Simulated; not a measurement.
Cell and atoms of amorphous carbon (C₈₀):

```yaml
crystal:
  lattice:
    - [9.23039, 0.00000, 0.00000]
    - [0.00000, 9.23039, 0.00000]
    - [0.00000, 0.00000, 9.23039]
  atoms:
    - { symbol: C, position: [0.31776, 0.19072, 0.92310] }
    - { symbol: C, position: [0.32638, 0.12213, 0.66580] }
    - { symbol: C, position: [0.89529, 0.53955, 0.86974] }
    - { symbol: C, position: [0.51275, 0.45944, 0.53197] }
    - { symbol: C, position: [0.96361, 0.15207, 0.07016] }
    - { symbol: C, position: [0.07314, 0.80620, 0.71760] }
    - { symbol: C, position: [0.65965, 0.38997, 0.10929] }
    - { symbol: C, position: [0.92822, 0.44936, 0.63159] }
    - { symbol: C, position: [0.39848, 0.95307, 0.22416] }
    - { symbol: C, position: [0.16000, 0.89749, 0.62713] }
    - { symbol: C, position: [0.18656, 0.27782, 0.09767] }
    - { symbol: C, position: [0.84477, 0.38048, 0.87089] }
    - { symbol: C, position: [0.73515, 0.95494, 0.63163] }
    - { symbol: C, position: [0.83241, 0.14788, 0.50529] }
    - { symbol: C, position: [0.09522, 0.48337, 0.24389] }
    - { symbol: C, position: [0.02394, 0.67952, 0.65686] }
    - { symbol: C, position: [0.86025, 0.18859, 0.36024] }
    - { symbol: C, position: [0.66070, 0.82192, 0.64971] }
    - { symbol: C, position: [0.89474, 0.87377, 0.09136] }
    - { symbol: C, position: [0.72601, 0.31672, 0.98076] }
    - { symbol: C, position: [0.30930, 0.31399, 0.01342] }
    - { symbol: C, position: [0.99056, 0.49940, 0.49165] }
    - { symbol: C, position: [0.65018, 0.17613, 0.96692] }
    - { symbol: C, position: [0.17751, 0.87916, 0.47934] }
    - { symbol: C, position: [0.98803, 0.44057, 0.35322] }
    - { symbol: C, position: [0.42000, 0.34532, 0.75116] }
    - { symbol: C, position: [0.62961, 0.70005, 0.55187] }
    - { symbol: C, position: [0.88502, 0.64797, 0.97431] }
    - { symbol: C, position: [0.64210, 0.55128, 0.31824] }
    - { symbol: C, position: [0.60277, 0.82072, 0.78821] }
    - { symbol: C, position: [0.33388, 0.80685, 0.21044] }
    - { symbol: C, position: [0.24096, 0.99856, 0.41429] }
    - { symbol: C, position: [0.81868, 0.19805, 0.65160] }
    - { symbol: C, position: [0.61182, 0.93807, 0.88512] }
    - { symbol: C, position: [0.95142, 0.56427, 0.72878] }
    - { symbol: C, position: [0.37725, 0.71348, 0.09240] }
    - { symbol: C, position: [0.39183, 0.21095, 0.53935] }
    - { symbol: C, position: [0.70024, 0.52574, 0.17153] }
    - { symbol: C, position: [0.88314, 0.28427, 0.00212] }
    - { symbol: C, position: [0.94722, 0.29834, 0.14746] }
    - { symbol: C, position: [0.05841, 0.86173, 0.85988] }
    - { symbol: C, position: [0.75405, 0.79661, 0.31903] }
    - { symbol: C, position: [0.49231, 0.58847, 0.76925] }
    - { symbol: C, position: [0.42358, 0.46792, 0.83981] }
    - { symbol: C, position: [0.89416, 0.02318, 0.13679] }
    - { symbol: C, position: [0.80973, 0.76890, 0.17850] }
    - { symbol: C, position: [0.57066, 0.28231, 0.17792] }
    - { symbol: C, position: [0.54631, 0.58448, 0.61839] }
    - { symbol: C, position: [0.95462, 0.80078, 0.96822] }
    - { symbol: C, position: [0.08579, 0.36710, 0.15079] }
    - { symbol: C, position: [0.16697, 0.98249, 0.85357] }
    - { symbol: C, position: [0.86030, 0.33174, 0.70959] }
    - { symbol: C, position: [0.35210, 0.45801, 0.98504] }
    - { symbol: C, position: [0.49974, 0.00599, 0.11689] }
    - { symbol: C, position: [0.05745, 0.64045, 0.51082] }
    - { symbol: C, position: [0.74981, 0.07611, 0.72784] }
    - { symbol: C, position: [0.31084, 0.57235, 0.09041] }
    - { symbol: C, position: [0.14398, 0.73967, 0.41720] }
    - { symbol: C, position: [0.22436, 0.71618, 0.28822] }
    - { symbol: C, position: [0.55361, 0.43935, 0.38520] }
    - { symbol: C, position: [0.20910, 0.08264, 0.95541] }
    - { symbol: C, position: [0.56694, 0.14916, 0.09268] }
    - { symbol: C, position: [0.67793, 0.07060, 0.86091] }
    - { symbol: C, position: [0.78556, 0.00264, 0.49992] }
    - { symbol: C, position: [0.22791, 0.00657, 0.70758] }
    - { symbol: C, position: [0.12089, 0.14737, 0.05577] }
    - { symbol: C, position: [0.84151, 0.05273, 0.27288] }
    - { symbol: C, position: [0.35472, 0.05127, 0.33732] }
    - { symbol: C, position: [0.78700, 0.93955, 0.36480] }
    - { symbol: C, position: [0.36588, 0.20785, 0.78573] }
    - { symbol: C, position: [0.90487, 0.31656, 0.29880] }
    - { symbol: C, position: [0.51696, 0.71214, 0.85045] }
    - { symbol: C, position: [0.79621, 0.63492, 0.10725] }
    - { symbol: C, position: [0.47140, 0.76474, 0.98937] }
    - { symbol: C, position: [0.67575, 0.68355, 0.39983] }
    - { symbol: C, position: [0.51019, 0.30226, 0.31758] }
    - { symbol: C, position: [0.21119, 0.57901, 0.21334] }
    - { symbol: C, position: [0.42032, 0.19035, 0.39049] }
    - { symbol: C, position: [0.52936, 0.90662, 0.00696] }
    - { symbol: C, position: [0.44443, 0.34348, 0.60078] }
```

These are PBE-D3(BJ), scalar-relativistic without spin-orbit coupling (plane waves to 420 eV, PAW) values and carry that method's errors. Neutral PBE cell, which sets geometry, pressure and energy: sampling: a 2×2×2 Γ-centred mesh; Fermi-Dirac width 0.01 eV; collinear spin, started from moments on atoms. In the spin-polarised cell the level spacing at the Fermi energy can part levels of unlike spin.

Preparation: random packing, a CHGNet melt and quench, and a DFT relaxation. The hot cell started wider than the set density and was brought back towards it in steps. It is the lowest in DFT energy of 2 quenches. It is a model cell: composition and starting density were chosen by hand, and all elements were melted together. The geometry includes D3(BJ) dispersion. A short ab initio anneal came between quench and relaxation. Its density started from a set value of 2.21 and ended at 2.03 g/cm³. The quench (nominally 410 K/ps over its main leg) was far faster than any real one, so the model tends to hold more defects than a real film. One small periodic cell is one sample of the glass; other quenches scatter about these values. The volume was free in the relaxation, at fixed shape.

**Question.** Give the pressure, the energy against reference phases and the spacing of the highest filled and lowest empty levels.

**Answer.** 
```json
{
 "Pressure on a 2×2×2 Γ-centred mesh": "0.01 GPa",
 "Largest force and stress component on that mesh (the relaxation ran on one k-point at (1/4, 1/4, 1/4))": "0.54 eV/Å and 4.8 GPa",
 "Energy relative to graphite (lowest mix at this level among the phases computed, not always the ambient ones)": "386 meV/atom",
 "Level spacing at the Fermi energy on a 2×2×2 Γ-centred mesh (PBE)": "within the smearing (under twice its width)",
 "net_moment": "1.00 μB on the 2×2×2 mesh, but 0.10 μB in a run at the zone centre alone, so it isn't converged with the k-mesh"
}
```

**Question.** At PBE and the zone centre, how localised are the states just below and above the Fermi level (participation number: the atoms over which a state spreads)?

**Answer.** The highest filled state is spread over 38.8 atoms' worth, largest on C77, with weights by element (charge in smoothed Voronoi cells) C 1.00. The lowest empty state is spread over 29.0 atoms' worth, largest on C32, with weights by element (charge in smoothed Voronoi cells) C 1.00.

The levels at the Fermi energy are partly filled. A closed spacing in one fast-quenched cell at PBE doesn't show the material to be a metal.

Cut-offs for bonds: C-C 1.72 Å.

A PBE run started with 1 μB on atoms that lack a bond or may hold spare charge kept moments and lay lower, so the cell was relaxed again with them.
